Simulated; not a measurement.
Band offset of ZnS/ZnSe (001) on ZnSe by the potential line-up, from a (001) superlattice of 6 double layers of ZnS and 6 of ZnSe (both in the zinc blende type), in-plane lattice that of ZnSe strained by -2 %; the cell holds Zn12S6Se6. Offsets are the edge of ZnSe less that of ZnS.

Methods: PBE (plane waves to 420 eV, PAW); HSE06 (plane waves to 420 eV, PAW); HSE06 with spin-orbit coupling (plane waves to 420 eV, PAW). Geometries and values that name no level are of the first. Values not marked SOC have no spin–orbit coupling; PBE gaps are too small against experiment. Its k-point mesh 6×6×1, Fermi–Dirac width 0.01 eV. HSE06 ran on meshes of its own (4×4×1, 5×5×4, 4×4×3); its edges and gaps are taken over the mesh and over extra points off it, mostly where PBE has its edges.

```json
[
 {"quantity (eV)": "valence edge over the mean potential of the bulk strained to the superlattice's in-plane lattice (HSE06)", "ZnS": "1.380", "ZnSe": "0.938"},
 {"quantity (eV)": "conduction edge over the same (HSE06)", "ZnS": "4.332", "ZnSe": "3.213"}
]
```

In the superlattice the mean electrostatic potential energy in ZnSe lies +0.904 eV against that in ZnS (PBE).

**Question.** Work out the offsets and the type of alignment.

**Answer.** Valence: 0.938 − (1.380) + (+0.904) = +0.46 eV. Conduction: 3.213 − (4.332) + (+0.904) = -0.22 eV. The junction is type I (straddling).
